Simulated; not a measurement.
## A computed series for VN: alloy series

Take VN in the rock salt structure (space group Fm-3m, No. 225; a = 4.117 Å) as the base.

The other end (x = 1) is NbN in the rock salt structure (space group Fm-3m, No. 225): 10.80 Å³/atom, gap zero.

Nb replaces a fraction x of V; each row is one arrangement (x, atoms in the cell, starting space group or random), fully relaxed.

Level of theory: PBE/PAW, without spin-orbit coupling.

Notes on the quantities. mixing energy: to 0.01 eV only: unlike meshes or grids; deviation of the volume from the linear: Vegard-type) interpolation.

```json
[
 {"variant": "base", "mixing energy": "–", "shortest interatomic distance": "2.058 Å", "deviation of the volume from the linear": "–"},
 {"variant": "x(Nb) = 0.25, 8 atoms, P4/mmm", "mixing energy": "?", "shortest interatomic distance": "2.000 Å", "deviation of the volume from the linear": "+1.5 %"},
 {"variant": "x(Nb) = 0.25, 8 atoms, Pmmm", "mixing energy": "+0.02 eV/atom", "shortest interatomic distance": "2.038 Å", "deviation of the volume from the linear": "+1.4 %"},
 {"variant": "x(Nb) = 0.25, 8 atoms, R-3m", "mixing energy": "+0.02 eV/atom", "shortest interatomic distance": "?", "deviation of the volume from the linear": "+0.1 %"},
 {"variant": "x(Nb) = 0.5, 8 atoms, Pmmn", "mixing energy": "+0.02 eV/atom", "shortest interatomic distance": "2.096 Å", "deviation of the volume from the linear": "+0.6 %"},
 {"variant": "x(Nb) = 0.75, 8 atoms, R-3m", "mixing energy": "+0.02 eV/atom", "shortest interatomic distance": "2.106 Å", "deviation of the volume from the linear": "+0.2 %"}
]
```

Question: Some entries are withheld; estimate them.

Answer: 
- x(Nb) = 0.25, 8 atoms, P4/mmm, mixing energy: +0.03 eV/atom
- x(Nb) = 0.25, 8 atoms, R-3m, shortest interatomic distance: 2.068 Å

The magnetic state is the one reached from the starting moments; the real material's order can differ, and small cells can't hold many antiferromagnetic ones. Each cell is one ordered arrangement of few atoms, which overstates ordering effects compared with a random alloy. Whether these cells are dynamically stable was not tested. Starting moments died away, wholly or in part, for x(Nb) = 0.25, 8 atoms, P4/mmm, the base, x(Nb) = 0.25, 8 atoms, Pmmm and x(Nb) = 0.25, 8 atoms, R-3m and more; another magnetic solution may exist. Spin-polarised in the final run: the P4/mmm and Pmmm cells at x(Nb) = 0.25; the other runs are not.
